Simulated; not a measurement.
Defect: interstitial H in zinc-blende AlP, charge state +1. Level of theory: PBE, PAW (plane waves to 420 eV).

64-site cell at the relaxed PBE lattice, a 2×2×2 k-point mesh shifted by half a step, smearing 0.01 eV, spin-restricted, no finite-size correction. Energies are static. The charge state is imposed; whether it is stable for some Fermi level was not computed. Sites that were not tried may lie lower.

Barriers: single points on a 3×3×3 k-point mesh shifted by half a step at the bands' geometries.

The step: a concerted move, in which H travels most; the atom moves 1.68 Å along (0.22, 0.00, -0.22) of the unit cell; the moving atom starts with neighbours Al at 1.89; P at 1.44 Å and ends with Al at 1.89; P at 1.44 Å.

Task: What is the computed migration barrier of this step (PBE, PAW)?

Result: 0.21 eV, the same both ways. At the saddle the moving atom has neighbours 2 Al at 2.13; P at 1.45 Å. The saddle point's order was not checked, and it lies on a symmetry element of the cell, where a band can be held.
